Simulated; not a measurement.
ZnSnP$_{2}$ (I-42d), r2SCAN, rigid bands: Condition of this run: functional r2SCAN on the same cell. band gap 1.29 eV, N_c = 9.78e17 cm⁻³ and N_v = 3.22e19 cm⁻³ at 300 K, conductivity masses along z (a = (-2.81, 2.81, 5.64) Å; b = (2.81, -2.81, 5.64) Å; c = (2.81, 2.81, -5.64) Å) of 0.129 mₑ (electrons) and 0.405 mₑ (holes). Take k_BT = 0.02585 eV.

Problem. What thermal injection velocity √(2k_BT/πm) limits a ballistic channel along the direction named?

Solution. 1.50e7 cm/s for electrons and 8.45e6 cm/s for holes, a ratio of √(m_h/m_e) = 1.77, for dilute carriers.

Problem. What built-in voltage has an abrupt junction with N_A = 1e17 and N_D = 1e17 cm⁻³, all dopants ionised?

Solution. V_bi = E_g/e − (k_BT/e) ln(N_c N_v/(N_A N_D)) = 1.29 − 0.02585 × 8.05 = 1.08 V. It follows the computed gap one for one.

Problem. A film of it is 3 nm thick, with its normal along the direction named. Estimate the confinement energies in an infinite well.

Solution. ħ²π²/(2m t²) = 0.376 eV·nm²/(m/mₑ × t²) gives 324 meV for electrons and 103 meV for holes, so the gap would widen to about 1.72 eV. Finite barriers and nonparabolic bands lower this, and with several valleys or bands the heaviest mass along the normal sets the lowest level, not this average.

Rigid, parabolic bands with the computed gap; masses take one relaxation time for all states. Spin-orbit coupling is left out; where it splits the top of the valence band, N_v and the p-type Seebeck coefficient come out somewhat high without it. Geometry: cell and atoms relaxed with PBEsol.

Computed structure with no diffraction record at hand here (it may be known, metastable or hypothetical): ZnSnP2 (I-42d).
